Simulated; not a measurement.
**Pressure series in ZnSiP2**

Start from ZnSiP2 in the chalcopyrite structure (space group I-42d, No. 122; a = 5.3531 Å, c = 10.4452 Å).

Cell and atoms are relaxed at each pressure.

The values are results of PBEsol (PAW; 420 eV plane waves; spin-orbit coupling left out), not measurements.

```csv
P (GPa),V (Å³/atom)
-1.99,19.135
-0.99,18.913
0.90,18.530
2.11,18.307
4.49,17.902
8.99,17.250
14.99,16.537
22.50,15.815
29.98,15.223
```

A third-order Birch–Murnaghan fit to these points gives V₀ = 18.71 Å³/atom, B₀ = 93 GPa and B₀′ = 4.3. At pressure 30 GPa the volume is 81.4 % of V₀.

Between the base and pressure 9 GPa the gap moves from 1.16 eV to 0.96 eV, a mean slope of -22 meV/GPa.

Load acts through the strain it causes; cell and atoms are relaxed under it. Stability against distortions was not tested. Competing high-pressure phases were not computed.
